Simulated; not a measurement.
Sn on the 1x1 (110) surface of bcc V, one in a 3x3 cell, energies for each (57.2 Å²). Energies are against an atom of beta tin, without zero-point or thermal terms; each row is named by its start.

Method: PBE (plane waves to 420 eV, PAW).

Slab: 37 atoms, 6.1 Å thick at the start under the adsorbate (thin: gaps and levels are the slab's own); k 4x4x1, smearing 0.1 eV, dipole-corrected; 18 atoms held, the rest relaxed; each run with such symmetry as its start has; spin where the adsorbate may keep a moment, no spin-orbit, no U, no dispersion correction.

A negative adsorption energy means that the adsorbate is more stable on the surface than in its reference. Starts that drift may end in the same place. Heights count from the host atoms within 0.3 Å of the top one.

```
starting site  E_ads (eV)  height (Å)  nearest host atom (Å)  bonded to  Δ work function (eV)  lateral drift (Å)  moment (μB)
-------------  ----------  ----------  ---------------------  ---------  --------------------  -----------------  -----------
top V               -0.71        2.38                 V 2.58          V                 -0.19                0.0          0.0
hollow V-V-V        -0.86        2.26                 V 2.75        4 V                 -0.06                0.5            –
```
